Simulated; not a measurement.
Start of a relaxation of (MgSe)6/(CdS)6 zinc blende (001) superlattice on MgSe (MgSe and CdS held in this type, which need not be the stable form):

```xyz
24
Lattice="4.2393 0.0000 0.0000 0.0000 4.2393 0.0000 0.0000 0.0000 35.6636" Properties=species:S:1:pos:R:3 pbc="T T T"
Mg     0.0000     0.0000     0.0000
Se     2.1197     0.0000     1.4987
Mg     2.1197     2.1197     2.9975
Se     0.0000     2.1197     4.4962
Mg     0.0000     0.0000     5.9949
Se     2.1197     0.0000     7.4936
Mg     2.1197     2.1197     8.9924
Se     0.0000     2.1197    10.4911
Mg     0.0000     0.0000    11.9898
Se     2.1197     0.0000    13.4885
Mg     2.1197     2.1197    14.9872
Se     0.0000     2.1197    16.4860
Cd     0.0000     0.0000    17.9719
S      2.1197     0.0000    19.4452
Cd     2.1197     2.1197    20.9184
S      0.0000     2.1197    22.3917
Cd     0.0000     0.0000    23.8649
S      2.1197     0.0000    25.3382
Cd     2.1197     2.1197    26.8114
S      0.0000     2.1197    28.2847
Cd     0.0000     0.0000    29.7579
S      2.1197     0.0000    31.2312
Cd     2.1197     2.1197    32.7044
S      0.0000     2.1197    34.1777
```

Level of theory: PBE (plane waves to 420 eV, PAW). Scalar-relativistic, without spin–orbit coupling. Its k-point mesh 6×6×1, Fermi–Dirac width 0.01 eV.

Held fixed: cell quantities a, b, angles; free forces relaxed under 0.02 eV/Å.

### Question
What does it relax into, and how much energy is released?

### Answer
The energy falls by 0.100 eV, and the end has space group Pmm2, which the start had and the run cannot lower.

```xyz
24
Lattice="4.2393 0.0000 0.0000 0.0000 4.2393 0.0000 0.0000 0.0000 35.4318" Properties=species:S:1:pos:R:3 pbc="T T T"
Mg     0.0000     0.0000    -0.1185
Se     2.1196     0.0000     1.3725
Mg     2.1196     2.1196     2.8674
Se     0.0000     2.1196     4.3674
Mg     0.0000     0.0000     5.8652
Se     2.1196     0.0000     7.3648
Mg     2.1196     2.1196     8.8625
Se     0.0000     2.1196    10.3620
Mg     0.0000     0.0000    11.8598
Se     2.1196     0.0000    13.3596
Mg     2.1196     2.1196    14.8584
Se     0.0000     2.1196    16.3440
Cd     0.0000     0.0000    17.9602
S      2.1196     0.0000    19.4227
Cd     2.1196     2.1196    20.8809
S      0.0000     2.1196    22.3384
Cd     0.0000     0.0000    23.7948
S      2.1196     0.0000    25.2527
Cd     2.1196     2.1196    26.7090
S      0.0000     2.1196    28.1671
Cd     0.0000     0.0000    29.6233
S      2.1196     0.0000    31.0810
Cd     2.1196     2.1196    32.5383
S      0.0000     2.1196    34.0029
```
